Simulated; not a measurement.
Response to strain in Sn

The parent structure is Sn (space group I4_1/amd, No. 141; relaxed with 0.1 eV smearing).

```yaml
crystal:
  lattice:
    - [-2.97474, 2.97474, 1.60684]
    - [2.97474, -2.97474, 1.60684]
    - [2.97474, 2.97474, -1.60684]
  atoms:
    - { symbol: Sn, position: [0.75000, 0.25000, 0.50000] }
    - { symbol: Sn, position: [0.00000, 0.00000, 0.00000] }
```

Cartesian axes are those of the cell as printed.

Strains are applied to the cell and any free atomic positions relax; under biaxial strain the out-of-plane vector relaxes too; under stress the whole cell relaxes.

The values are results of PBE/PAW, scalar-relativistic without spin-orbit coupling, not measurements.

Notes on the quantities. energy relative to the base: free energy F; pressure: mean of the normal stresses, compression positive.

```tsv
change	energy relative to the base	pressure	volume per atom
base	0 meV/atom	0.0 GPa	28.44 Å³
biaxial strain −1.04 %, plane normal [001], relaxed out of plane	+1.8 meV/atom	0.7 GPa	28.06 Å³
biaxial strain +0.86 %, plane normal [001], relaxed out of plane	+1.3 meV/atom	-0.4 GPa	28.71 Å³
biaxial strain +3.88 %, plane normal [001], relaxed out of plane	+23 meV/atom	-2.1 GPa	30.05 Å³
isotropic strain +0.81 %	+2.4 meV/atom	-1.1 GPa	29.13 Å³
isotropic strain +4.77 %	+72 meV/atom	-4.7 GPa	32.70 Å³
uniaxial stress, 0.5 GPa compression along z	+0.3 meV/atom	–	28.34 Å³
tensor shear ε_xz = +1.69 %	+2.0 meV/atom	0.0 GPa	28.43 Å³
```

A biaxial case was relaxed in a doubled cell and then solved in the primitive one. Stability under load was not tested beyond the relaxation.
